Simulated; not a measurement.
```yaml
crystal:
  lattice:
    - [4.23752, 0.00000, 0.00000]
    - [-2.11876, 3.66980, 0.00000]
    - [0.00000, 0.00000, 24.21903]
  atoms:
    - { symbol: Hg, position: [0.00000, 0.00000, 0.99996] }
    - { symbol: S, position: [0.00000, 0.00000, 0.10737] }
    - { symbol: Hg, position: [0.66667, 0.33333, 0.14284] }
    - { symbol: S, position: [0.66667, 0.33333, 0.25008] }
    - { symbol: Hg, position: [0.33333, 0.66667, 0.28560] }
    - { symbol: S, position: [0.33333, 0.66667, 0.39289] }
    - { symbol: Hg, position: [0.00000, 0.00000, 0.42840] }
    - { symbol: S, position: [0.00000, 0.00000, 0.53569] }
    - { symbol: Hg, position: [0.66667, 0.33333, 0.57122] }
    - { symbol: S, position: [0.66667, 0.33333, 0.67867] }
    - { symbol: Hg, position: [0.00000, 0.00000, 0.71416] }
    - { symbol: S, position: [0.00000, 0.00000, 0.82158] }
    - { symbol: Hg, position: [0.66667, 0.33333, 0.85706] }
    - { symbol: S, position: [0.66667, 0.33333, 0.96447] }
```

These are PBE (plane waves to 420 eV, PAW) values and carry that method's errors. Spin–orbit coupling is left out; with elements this heavy it can move edges by tenths of an eV. Its k-point mesh 12×12×2, Fermi–Dirac width 0.01 eV.

**Question.** Which polytype is this, and how does it compare with the cubic form?

**Answer.** HgS 7H (hccchhh), stacking ACBACAC, hexagonality 57 %, space group P3m1 (a stacking that need not occur in nature); +1.7 meV/atom against 3C, layer spacing over a = 0.8165 (ideal 0.8165).
